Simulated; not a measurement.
The reference is CdSe in the zinc blende structure (space group F-43m, No. 216; a = 6.133 Å). Axes: x, y, z lie along the cube axes.

Level of theory: plane-wave PAW DFT at the r2SCAN level (unnamed code 500 eV), no spin-orbit coupling.

Strains are applied to the cell and any free atomic positions relax; under biaxial strain the out-of-plane vector relaxes too.

One change was made to it. Results:

The valence-band top at Γ (three highest levels, from the VBM) changes from 0.00, 0.00, 0.00 eV to 0.00, 0.00, -0.08 eV; the pressure (mean of the normal stresses, compression positive) goes up by 0.286 GPa to 0.29 GPa; the energy rises by 0.8 meV/atom.

Problem. Which change produced these results?
(A) biaxial strain −2.50 %, plane normal [001], relaxed out of plane
(B) biaxial strain −3.00 %, plane normal [001], relaxed out of plane
(C) biaxial strain −1.00 %, plane normal [001], relaxed out of plane

Solution. C, biaxial strain −1.00 %, plane normal [001], relaxed out of plane. For comparison, the valence-band top at Γ in the other runs: biaxial strain −2.50 %, plane normal [001], relaxed out of plane gives 0.00, 0.00, -0.21 eV; biaxial strain −3.00 %, plane normal [001], relaxed out of plane gives 0.00, 0.00, -0.26 eV.

The levels and masses belong to the bands next to the band gap. Whether these cells are dynamically stable was not tested.
